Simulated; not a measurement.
Take BP in the zinc blende structure (space group F-43m, No. 216) as the base.

```yaml
crystal:
  lattice:
    - [0.00000, 2.26010, 2.26010]
    - [2.26010, 0.00000, 2.26010]
    - [2.26010, 2.26010, 0.00000]
  atoms:
    - { symbol: B, position: [0.00000, 0.00000, 0.00000] }
    - { symbol: P, position: [0.25000, 0.25000, 0.25000] }
```

Cartesian axes are those of the cell as printed.

Computed with plane-wave PAW DFT at the PBEsol level (unnamed code 420 eV), no spin-orbit coupling.

Before the change:

```
Quantity   Result
--------  -------
Band gap  1.11 eV
```

Perturbation: biaxial strain +1.25 %, plane normal [111], relaxed out of plane (Cartesian); in-plane vectors clamped, the third vector and the atoms free.

Question: Estimate the effect on the out-of-plane strain, band gap and hole mass.

Answer: The out-of-plane strain comes out as -0.26 %; the band gap decreases by 0.06 eV (1.11 eV → 1.05 eV); the hole mass comes out as 0.14 mₑ out of plane, 0.56 mₑ in plane (at Γ).

Effective masses come from finite differences of ±0.01 Å⁻¹. No phonon test of stability was made.
